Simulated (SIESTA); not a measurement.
## Short convergence ladders for rutile-type SiO2 (stishovite; Cmm2 with one Si atom displaced, 6 atoms in the cell)

```yaml
crystal:
  lattice:
    - [4.19254, 0.00000, 0.00000]
    - [0.00000, 4.19254, 0.00000]
    - [0.00000, 0.00000, 2.67801]
  atoms:
    - { symbol: Si, position: [0.00000, 0.00000, 0.01867] }
    - { symbol: Si, position: [0.50000, 0.50000, 0.50000] }
    - { symbol: O, position: [0.30600, 0.30600, 0.00000] }
    - { symbol: O, position: [0.80600, 0.19400, 0.50000] }
    - { symbol: O, position: [0.19400, 0.80600, 0.50000] }
    - { symbol: O, position: [0.69400, 0.69400, 0.00000] }
```

Base method: GGA PBE, numerical atomic orbitals DZP, PseudoDojo PBE standard norm-conserving potentials (rewritten from UPF to PSML) (SIESTA).

Base settings: XC.functional = GGA; XC.authors = PBE; potentials = PseudoDojo PBE standard; PAO.BasisSize = DZP; PAO.EnergyShift = 0.005 Ry; MeshCutoff = 400 Ry; kgrid.MonkhorstPack = 3 3 4; OccupationFunction = FD; ElectronicTemperature = 0.02 eV; MaxSCFIterations = 150.

Core times come from one kind of shared machine, to one figure; runs under 30 s give none.

**Shifted k-point meshes**

Shifted meshes do not hold Γ, so a gap read on them misses any band edge there.

Only quantities that move along the ladder and can be compared are tabulated.

| kgrid.MonkhorstPack | free energy less the last step's (meV/atom) | pressure (GPa) | largest difference of a force vector from the last step's (eV/Å) | gap on the mesh (eV) | core time / last (rough) |
|---|---|---|---|---|---|
| 2 2 2 shifted by 0.5 0.5 0.5 | -112.50 | 8.49 | 0.068 | 8.530 | 0.2 |
| 3 3 4 shifted by 0.5 0.5 0.5 | -2.97 | 10.07 | 0.002 | 7.034 | 0.2 |
| 4 4 5 shifted by 0.5 0.5 0.5 | -0.65 | 10.12 | 0.001 | 6.466 | 0.2 |
| 5 5 7 shifted by 0.5 0.5 0.5 | -0.10 | 10.09 | 0.001 | 6.040 | 0.2 |
| 6 6 9 shifted by 0.5 0.5 0.5 | -0.04 | 10.10 | 0.001 | 5.814 | 0.2 |
| 7 7 11 shifted by 0.5 0.5 0.5 | -0.02 | 10.10 | 0.000 | 5.681 | 0.3 |
| 8 8 13 shifted by 0.5 0.5 0.5 | -0.01 | 10.10 | 0.000 | 5.595 | 0.3 |
| 10 10 16 shifted by 0.5 0.5 0.5 | 0.00 | 10.10 | 0.000 | 5.503 | 0.4 |
| 14 14 22 shifted by 0.5 0.5 0.5 | 0.00 | 10.10 | 0.000 | 5.420 | 1 |

Coarsest kgrid.MonkhorstPack that holds the free energy within 5 meV/atom of the last step, with all finer ones: 3 3 4 shifted by 0.5 0.5 0.5, at about 0.2 of the last step's time; the step before is off by 110 meV/atom.

Coarsest kgrid.MonkhorstPack that holds the forces within 0.02 eV/Å of the last step, with all finer ones: 3 3 4 shifted by 0.5 0.5 0.5, at about 0.2 of the last step's time; the step before is off by 0.068 eV/Å.

**The width of Fermi-Dirac smearing**

The mesh stays at the base's, so the ladder's end is converged at best in this setting alone.

Only quantities that move along the ladder and can be compared are tabulated; the gap is left out on so coarse a mesh.

| ElectronicTemperature | free energy less the last step's (meV/atom) | pressure (GPa) | largest difference of a force vector from the last step's (eV/Å) | core time / last (rough) |
|---|---|---|---|---|
| 1 eV | -19.10 | 12.90 | 0.063 | 1 |
| 0.5 eV | -0.17 | 10.10 | 0.001 | 1 |
| 0.2 eV | 0.00 | 10.04 | 0.000 | 1 |
| 0.1 eV | 0.00 | 10.04 | 0.000 | 1 |

Widest ElectronicTemperature that holds the forces within 0.01 eV/Å of the last step, with all finer ones: 0.5 eV; the step before is off by 0.063 eV/Å.

Widest ElectronicTemperature that holds the pressure within 0.05 GPa of the last step, with all finer ones: 0.2 eV; the step before is off by 0.06 GPa.

Widest ElectronicTemperature that holds the free energy within 5 meV/atom of the last step, with all finer ones: 0.5 eV; the step before is off by 19 meV/atom.

On the base run: the starting cell has typed, rounded lattice constants, without a prior relaxation at this level. Its lattice was rescaled by up to half a per cent. One atom was moved a little off its site on purpose. Values carry the incompleteness of an atom-centred basis. In the base run, with a pressure of about 10 GPa the cell is away from its equilibrium volume at this level. In the base run, forces exceed 1 eV/Å.
